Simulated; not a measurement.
Partial pair distribution functions of a relaxed model of amorphous Si$_{24}$O$_{48}$H$_{2}$, broadened by 0.06 Å; density 2.16 g/cm³. Level of theory: PBE, scalar-relativistic without spin-orbit coupling (plane waves to 420 eV, PAW). The usual formal charges leave 2 electrons over, so the level spacing at the Fermi energy parts defect or band states and needn't be the band gap.

It comes from a melt-quench run on a machine-learned potential (CHGNet), relaxed afterwards by DFT. O atoms were pushed apart under 1.9 Å during the dynamics, to hinder bonds among them. The hot cell started wider than the set density and was brought back towards it in steps. It is the lowest in DFT energy of 2 quenches. It is a model cell: composition and starting density were chosen by hand, and all elements were melted together. No dispersion term was used. A short ab initio anneal came between quench and relaxation. Its density started from a set value of 2.16 and ended at 2.16 g/cm³. Cooling (nominally 390 K/ps over its main leg) ran many orders faster than in experiment, which tends to leave more defects and strain. One small periodic cell is one sample of the glass; other quenches scatter about these values. The volume was held where the preparation left it, at a PBE pressure of 0.1 GPa. Stress components on the final sampling reach 1.8 GPa. Cycles of charging lowered its energy after that relaxation.

| r (Å) | g Si-O | g Si-Si | g O-O |
|---|---|---|---|
| 1.35 | 0.00 | 0.00 | 0.00 |
| 1.45 | 0.31 | 0.00 | 0.00 |
| 1.55 | 7.06 | 0.00 | 0.00 |
| 1.65 | 15.49 | 0.00 | 0.00 |
| 1.75 | 3.99 | 0.00 | 0.00 |
| 1.85 | 0.21 | 0.00 | 0.00 |
| 1.95 | 0.00 | 0.00 | 0.00 |
| 2.05 | 0.00 | 0.00 | 0.00 |
| 2.15 | 0.00 | 0.00 | 0.00 |
| 2.25 | 0.00 | 0.00 | 0.06 |
| 2.35 | 0.00 | 0.01 | 0.14 |
| 2.45 | 0.00 | 0.25 | 0.69 |
| 2.55 | 0.00 | 0.59 | 3.17 |
| 2.65 | 0.02 | 0.11 | 5.90 |
| 2.75 | 0.07 | 0.41 | 3.85 |
| 2.85 | 0.02 | 2.22 | 1.37 |
| 2.95 | 0.10 | 3.82 | 0.58 |
| 3.05 | 0.47 | 3.43 | 0.37 |
| 3.15 | 0.59 | 3.06 | 0.46 |
| 3.25 | 0.78 | 1.90 | 0.58 |
| 3.35 | 0.93 | 0.34 | 0.62 |
| 3.45 | 0.96 | 0.01 | 0.54 |
| 3.55 | 1.23 | 0.08 | 0.52 |
| 3.65 | 1.27 | 0.35 | 0.56 |
| 3.75 | 1.45 | 0.29 | 0.67 |
| 3.85 | 1.39 | 0.29 | 0.64 |
| 3.95 | 1.56 | 0.27 | 0.50 |
| 4.05 | 1.57 | 0.39 | 0.61 |
| 4.15 | 1.92 | 0.74 | 0.85 |
| 4.25 | 1.91 | 0.89 | 0.89 |
| 4.35 | 1.22 | 0.82 | 0.90 |
| 4.45 | 0.78 | 0.94 | 1.04 |
| 4.55 | 0.58 | 1.01 | 1.15 |
| 4.65 | 0.58 | 1.11 | 1.29 |
| 4.75 | 0.74 | 0.86 | 1.14 |
| 4.85 | 0.71 | 1.02 | 1.22 |
| 4.95 | 0.64 | 1.22 | 1.42 |
| 5.05 | 0.72 | 1.14 | 1.42 |
| 5.15 | 0.78 | 1.33 | 1.48 |

Within 1.94 Å each Si has 3.96 O neighbours on average.
